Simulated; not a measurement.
A structure of Cu(Sc,Y)O2 alloy cell Cu2ScYO4 (delafossite start) off equilibrium:

```yaml
crystal:
  lattice:
    - [3.40517, 5.90800, -0.00209]
    - [3.40517, -5.90800, 0.00209]
    - [-1.70258, -0.98264, -5.74027]
  atoms:
    - { symbol: Y, position: [0.50000, 0.25000, 0.50000] }
    - { symbol: Sc, position: [0.50000, 0.75000, 0.50000] }
    - { symbol: Sc, position: [0.00000, 0.25000, 0.50000] }
    - { symbol: Y, position: [0.00000, 0.75000, 0.50000] }
    - { symbol: Cu, position: [0.01402, 0.48691, 0.00187] }
    - { symbol: Cu, position: [0.98598, 0.01309, 0.99813] }
    - { symbol: Cu, position: [0.48598, 0.51309, 0.99813] }
    - { symbol: Cu, position: [0.51402, 0.98691, 0.00187] }
    - { symbol: O, position: [0.09665, 0.06262, 0.31856] }
    - { symbol: O, position: [0.11520, 0.54537, 0.32114] }
    - { symbol: O, position: [0.61520, 0.04537, 0.32114] }
    - { symbol: O, position: [0.59665, 0.56262, 0.31856] }
    - { symbol: O, position: [0.90335, 0.43738, 0.68144] }
    - { symbol: O, position: [0.88480, 0.95463, 0.67886] }
    - { symbol: O, position: [0.38480, 0.45463, 0.67886] }
    - { symbol: O, position: [0.40335, 0.93738, 0.68144] }
```

These are PBE (plane waves to 420 eV, PAW) values and carry that method's errors. Scalar-relativistic, without spin–orbit coupling. Its k-point mesh 5×4×4, Fermi–Dirac width 0.01 eV.

**Question.** What forces act on the atoms (eV/Å, in the order given), and what is the pressure?

**Answer.** 
```
atom     Fx      Fy      Fz
----  -----  ------  ------
Y1    0.000   0.000   0.000
Sc2   0.000   0.000   0.000
Sc3   0.000   0.000   0.000
Y4    0.000   0.000   0.000
Cu5   0.000   0.017  -0.004
Cu6   0.000  -0.017   0.004
Cu7   0.000  -0.017   0.004
Cu8   0.000   0.017  -0.004
O9    0.000   0.149  -0.166
O10   0.000  -0.119  -0.058
O11   0.000  -0.119  -0.058
O12   0.000   0.149  -0.166
O13   0.000  -0.149   0.166
O14   0.000   0.119   0.058
O15   0.000   0.119   0.058
O16   0.000  -0.149   0.166
```

Pressure: -1.24 GPa.
